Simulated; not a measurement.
Surface energy of the (100) surface of fcc Cu in its 1x1 cell, outermost plane spacing 1.81 Å in the ideal cut, worked from total energies, which count from the potentials' own zero.

The numbers are results of PBE (plane waves to 420 eV, PAW), not measurements.

Model: 6-atom slab, 9.1 Å thick at the start (thin: gaps and levels are the slab's own), 15x15x1 mesh, Fermi-Dirac 0.1 eV, dipole correction, all atoms relaxed; start symmetry kept, larger cells not searched; no spin, no spin-orbit, no U.

```json
[
 {"quantity": "slab, Cu6", "value": "-39749.8288 eV"},
 {"quantity": "bulk cell, Cu, on the slab's in-plane mesh", "value": "-6625.1746 eV"},
 {"quantity": "area of one face", "value": "6.588 Å²"}
]
```

### Question
What surface energy follows, as the mean over the slab's two faces?

### Answer
the slab holds N = 6 bulk cells, so E(slab) − N·E(bulk) = 1.219 eV. Divided by 2A = 13.18 Å² this is 92.5 meV/Å², and with 1 eV/Å² = 16.02 J/m², γ = 1.48 J/m².
